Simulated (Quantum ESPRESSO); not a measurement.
Input and output of a self-consistent single point for InAgSe₂ (I-42d, 8 atoms in the cell) (Quantum ESPRESSO).

Level of theory: PBE-D2, GBRV 1.5 ultrasoft (PBE) pseudopotentials (plane waves; Quantum ESPRESSO 7.5).

```
CELL_PARAMETERS angstrom
     -3.06786     3.06786     5.96260
      3.06786    -3.06786     5.96260
      3.06786     3.06786    -5.96260
ATOMIC_POSITIONS crystal
  In 0.25000 0.75000 0.50000
  In 0.50000 0.50000 0.00000
  Ag 0.00000 0.00000 0.00000
  Ag 0.75000 0.25000 0.50000
  Se 0.61885 0.62500 0.49385
  Se 0.37500 0.86885 0.99385
  Se 0.13115 0.12500 0.50615
  Se 0.87500 0.38115 0.00615
```

Reference input (self-consistent single point, DFT, PBE, plane waves, GBRV 1.5 ultrasoft (PBE) pseudopotentials): ecutwfc = 40 Ry; ecutrho = 320 Ry; occupations = smearing; smearing = marzari-vanderbilt; degauss = 0.0073499 Ry; potentials = {In: in_pbe_v1.4.uspp.F.UPF, Ag: ag_pbe_v1.4.uspp.F.UPF, Se: se_pbe_v1.uspp.F.UPF}; K_POINTS = automatic 5 5 5 0 0 0; conv_thr = 1e-10 Ry; mixing_beta = 0.5. This run's input differs from it in these lines:

```diff
@@ -17,2 +17,3 @@
    degauss = 0.0073499,
+   vdw_corr = 'grimme-d2',
 /
```

Output, abridged:

```
     Self-consistent Calculation

     iteration #  1     ecut=    40.00 Ry     beta= 0.50

     total energy              =    -985.31868659 Ry
     estimated scf accuracy    <      76.20931541 Ry

     iteration #  2     ecut=    40.00 Ry     beta= 0.50

     total energy              =   -1025.47722325 Ry
     estimated scf accuracy    <     107.19222558 Ry

     iteration #  3     ecut=    40.00 Ry     beta= 0.50

     total energy              =   -1033.85611821 Ry
     estimated scf accuracy    <      10.20716905 Ry

   [... 11 blocks of this kind left out ...]

     iteration # 15     ecut=    40.00 Ry     beta= 0.50

     total energy              =   -1033.01601933 Ry
     estimated scf accuracy    <          3.6E-10 Ry

     iteration # 16     ecut=    40.00 Ry     beta= 0.50
     End of self-consistent calculation

     the Fermi energy is     6.3413 ev

!    total energy              =   -1033.01601933 Ry
     estimated scf accuracy    <          7.2E-12 Ry
     smearing contrib. (-TS)   =       0.00020549 Ry
     internal energy E=F+TS    =   -1033.01622481 Ry

     Dispersion Correction     =      -0.16604710 Ry

     convergence has been achieved in  16 iterations

     Forces acting on atoms (cartesian axes, Ry/au):

     atom    1 type  1   force =     0.00000000    0.00000000    0.00000000
     atom    2 type  1   force =     0.00000000    0.00000000    0.00000000
     atom    3 type  2   force =     0.00000000    0.00000000   -0.00000000
     atom    4 type  2   force =    -0.00000000   -0.00000000   -0.00000000
     atom    5 type  3   force =     0.00000000    0.00619737    0.00000000
   [... lines left out ...]

     Total force =     0.012395     Total SCF correction =     0.000001

          total   stress  (Ry/bohr**3)                   (kbar)     P=      -18.40
  -0.00012190   0.00000000   0.00000000          -17.93        0.00        0.00
   0.00000000  -0.00012190   0.00000000            0.00      -17.93        0.00
   0.00000000   0.00000000  -0.00013137            0.00        0.00      -19.32

   JOB DONE.
```

The run converged in 16 iterations. Against the reference run the pressure goes from 1.08 to -1.84 GPa and the largest force hardly changes (0.164 to 0.159 eV/Å).

The starting cell comes from a database of computed structures (which also holds hypothetical and non-ambient phases and stackings), without a prior relaxation at this level. The run gives no clean gap (levels at the Fermi energy touch, overlap or are partly filled at this smearing), which alone does not show that the compound is a metal.

Cost on one core of a shared machine: roughly 4 min.
